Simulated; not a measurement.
The reference is TiS2 in the CdI2 type structure (space group P-3m1, No. 164; a = 3.410 Å, c = 5.741 Å; layered, stacked along the Cartesian z axis). Axes: x lies along a and z along c of the hexagonal cell.

Computed with r2SCAN+rVV10/PAW, no spin-orbit coupling.

Strains are applied to the cell and any free atomic positions relax; under biaxial strain the out-of-plane vector relaxes too.

One change was made to it. Results:

The width of the top valence band decreases by 0.14 eV, from 2.64 eV to 2.50 eV; the valley order (the lowest conduction-band minima on the path, energy above the VBM, named in the base's zone) amounts to L (0, 1/2, 1/2) 0.25 eV; A (0, 0, 1/2) 0.57 eV; K (-1/3, -1/3, 0) 1.18 eV.

Problem. What was done to the base?
A. isotropic strain +1.88 %
B. isotropic strain +4.31 %
C. biaxial strain +1.72 %, plane normal [001], relaxed out of plane

Solution. C, biaxial strain +1.72 %, plane normal [001], relaxed out of plane. For comparison, the valley order in the other runs: isotropic strain +4.31 % gives L (1/2, 0, 1/2) 0.54 eV; A (0, 0, 1/2) 0.68 eV; K (1/3, 1/3, 0) 1.16 eV; isotropic strain +1.88 % gives L (1/2, 0, 1/2) 0.36 eV; A (0, 0, 1/2) 0.67 eV; K (1/3, 1/3, 0) 1.28 eV.

The levels and masses belong to the bands next to the band gap. Stability against distortions was not tested. All final runs are without spin polarisation.
